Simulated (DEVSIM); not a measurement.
System: illuminated In0.49Ga0.51P p-on-n cell, one wavelength, at 300 K.

Layer 1 from the left is In0.49Ga0.51P, thickness (μm) 0.220, Na (cm⁻³) 1.3e18, τn (s) 5.8e-9, τp (s) 3.5e-9, absorption coefficient (cm⁻¹) 30000. Layer 2 from the left is In0.49Ga0.51P, thickness (μm) 5.60, Nd (cm⁻³) 1.2e16, τn (s) 1.6e-8, τp (s) 1.6e-8, absorption coefficient (cm⁻¹) 30000.

Left contact: ohmic, minority electron recombination velocity 200 cm/s. Right contact: ohmic, minority hole recombination velocity 100 cm/s. Voltage is applied to the left contact. Recombination: SRH at mid-gap, radiative, Auger. Light enters at the left, 1.1e17 photons cm⁻² s⁻¹, one pass, no reflection. Mobility is μmin + (μ − μmin)/(1 + (N/Nref)^α).

The device is made up for the run: typed textbook-type constants, with dimensions and the other settings drawn at random. Values at 300 K.

In0.49Ga0.51P: gap (eV) 1.89, affinity (eV) 4, permittivity 11.8, Nc (cm⁻³) 9e17, Nv (cm⁻³) 1.3e19, μn (cm²/Vs) 1500, μp (cm²/Vs) 80, μn,min 400, μp,min 15, Nref,n 2e16, Nref,p 1.5e17, αn 0.7, αp 0.8, B (cm³/s) 1e-10, Cn (cm⁶/s) 3e-30, Cp (cm⁶/s) 3e-30.

DEVSIM, 1D drift-diffusion, Boltzmann statistics, complete ionisation; no tunnelling, impact ionisation, image-force lowering or self-heating.

Task: What does the simulation give for the dark forward voltage at 100 A/cm², the short-circuit current, the dark forward voltage at 1 A/cm²?

Result: dark forward voltage at 100 A/cm² 1.687 V; short-circuit current 17.1 mA/cm²; dark forward voltage at 1 A/cm² 1.518 V.
